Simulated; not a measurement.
# Dielectric-response calculation of Ba2CeSnO6 (Fm-3m, 10 atoms in the cell) at several settings

```
CELL_PARAMETERS angstrom
      0.00000     4.32949     4.32949
      4.32949     0.00000     4.32949
      4.32949     4.32949     0.00000
ATOMIC_POSITIONS crystal
  Ba 0.25000 0.25000 0.25000
  Ba 0.75000 0.75000 0.75000
  Ce 0.00000 0.00000 0.00000
  Sn 0.50000 0.50000 0.50000
  O  0.74213 0.25787 0.25787
  O  0.25787 0.74213 0.74213
  O  0.25787 0.74213 0.25787
  O  0.74213 0.25787 0.74213
  O  0.25787 0.25787 0.74213
  O  0.74213 0.74213 0.25787
```

Base: PBEsol, default PAW files made with PBE run with an electronic-structure code. Its settings: basis.ecutwfc = 420 eV; kpoints.mp_grid.grid = 6 6 6; hamiltonian.xc = pbesol; hamiltonian.pseudopotentials = {kind: paw} (the program's default PAW files); scf.occupations.method = gaussian; scf.occupations.width = 0.05 eV. Starting volume 16.23 Å³ per atom.

Each line gives the change from the base single point and the result:

- kpoints.mp_grid.grid: 6 6 6 → 9 9 9; scf.occupations.method: gaussian → fixed; scf.occupations.width: 0.05 eV → default; dielectric: default → true: ε∞ at this k-point mesh, which may be far from converged in small-gap cells (xx, yy, zz) 5.02, 5.02, 5.02; Born charges at this mesh (mean of the diagonal, e) Ba 2.74, Ba 2.74, Ce 5.09, Sn 5.06, O -2.61, O -2.61, O -2.61, O -2.61, O -2.61, O -2.61.
- scf.occupations.method: gaussian → fixed; scf.occupations.width: 0.05 eV → default; dielectric: default → true: ε∞ at this k-point mesh, which may be far from converged in small-gap cells (xx, yy, zz) 5.03, 5.03, 5.03; Born charges at this mesh (mean of the diagonal, e) Ba 2.74, Ba 2.74, Ce 5.09, Sn 5.06, O -2.61, O -2.61, O -2.61, O -2.61, O -2.61, O -2.61.

The starting cell comes from a database of computed structures (which also holds hypothetical and non-ambient phases and stackings), without a prior relaxation at this level. Cerium is Ce(IV) here, with an empty 4f shell, and the cell has a gap of about 2.2 eV at this level. The empty 4f states are treated without U or exact exchange, which can misplace them. Spin-orbit terms are left out. In the base run, with a pressure of about -5 GPa the cell is away from its equilibrium volume at this level.

The response belongs to this unrelaxed cell.

These are the values that this program gave, and no reference.

Left out of this page: 1 run of the series stopped by limits of time or memory.

Keys are those of the program.
